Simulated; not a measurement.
# Short convergence ladders for RbHO (P2_1/m, 6 atoms in the cell)

```
CELL_PARAMETERS angstrom
      4.15150     0.00000     0.00000
      0.00000     4.13542     0.00000
     -1.44840     0.00000     5.74286
ATOMIC_POSITIONS crystal
  Rb 0.17334 0.25000 0.28828
  Rb 0.82666 0.75000 0.71172
  H  0.47785 0.25000 0.92235
  H  0.52215 0.75000 0.07765
  O  0.32904 0.25000 0.76989
  O  0.67096 0.75000 0.23011
```

Base method: LDA (PW92), default PAW files made with PBE (plane waves).

Base settings: basis.ecutwfc = 30.9 Ry; kpoints.mp_grid.grid = 6 6 5; hamiltonian.xc = lda; hamiltonian.pseudopotentials = {kind: paw} (the program's default PAW files); scf.occupations.method = fixed.

The count of work is k-points × plane waves × bands × iterations; it is no time. Core times come from one kind of shared machine, to one figure; runs under 30 s give none.

**Zone-centre phonons against the cutoff**

In this ladder: phonons.method = dfpt; phonons.dielectric = true; phonons.rigid_motions = translations.

The mesh stays at the base's, so the ladder's end is converged at best in this setting alone.

Frequencies are those of the unrelaxed cell, without the LO-TO term of polar crystals.

Only quantities that move along the ladder and can be compared are tabulated.

ε∞ and Born charges come from denser meshes that the program picks itself.

```tsv
basis.ecutwfc	highest zone-centre frequency (cm⁻¹)	lowest optical frequency (cm⁻¹)	largest Born charge (mean of the diagonal) (e)	core time / last (rough)
15.4 Ry	3719.1	53.0	1.420	0.5
18.4 Ry	3687.0	-45.4	1.441	0.6
21.7 Ry	3754.8	42.5	1.440	0.7
30.9 Ry	3830.4	16.9	1.445	0.8
37.1 Ry	3830.1	25.8	1.445	1
```

Coarsest basis.ecutwfc that holds the lowest optical frequency within 10 cm⁻¹: not settled: the last two steps still differ by 8.9 cm⁻¹, over half the tolerance, so the ladder does not show it.

Coarsest basis.ecutwfc that holds the highest zone-centre frequency within 2 cm⁻¹ of the last step, with all finer ones: 30.9 Ry; the step before is off by 75 cm⁻¹.

Coarsest basis.ecutwfc that holds the largest Born charge (mean of the diagonal) within 0.02 e of the last step, with all finer ones: 18.4 Ry; the step before is off by 0.025 e.

**The dielectric constant against the mesh**

In this ladder: dielectric = true; dielectric.field_mesh = kpoints.

Only quantities that move along the ladder and can be compared are tabulated.

| kpoints.mp_grid.grid | mean ε∞ | core time / last (rough) |
|---|---|---|
| 2 2 2 | 2.498 | – |
| 3 3 2 | 2.544 | – |
| 4 3 3 | 2.562 | – |
| 5 5 4 | 2.574 | 0.10 |
| 8 8 6 | 2.576 | 0.3 |
| 12 12 9 | 2.576 | 1 |

Coarsest kpoints.mp_grid.grid that holds the mean ε∞ within 0.01 of the last step, with all finer ones: 5 5 4, at about 0.10 of the last step's time; the step before is off by 0.014.

**The size of a vacancy's supercell**

On RbHO (P2_1/m, 6 atoms in the cell), and larger cells.

In this ladder: scf.occupations.method = fermi_dirac; scf.occupations.width = 0.0037 Ry.

Steps: 1 x 1 x 1 supercell, one O atom taken out, nothing relaxed; 2 x 1 x 1 supercell, one O atom taken out, nothing relaxed; and so on, with the mesh thinned in proportion.

Only quantities that move along the ladder and can be compared are tabulated.

| atoms | energy of the cell with the vacancy less the whole one (holds the removed atom on the program's zero: only its change counts) (eV) | count of work / last |
|---|---|---|
| 6 | 556.924 | 0.087 |
| 12 | 556.957 | 0.17 |
| 24 | 556.879 | 0.35 |
| 48 | 556.937 | 1.0 |

Smallest size that holds the energy of the cell with the vacancy less the whole one (holds the removed atom on the program's zero: only its change counts) within 0.05 eV: not settled: the last two steps still differ by 0.058 eV, over half the tolerance, so the ladder does not show it.

On the base run: the starting cell comes from a database of computed structures (which also holds hypothetical and non-ambient phases and stackings), without a prior relaxation at this level. Its lattice was rescaled by up to half a per cent.

Keys are those of the program.
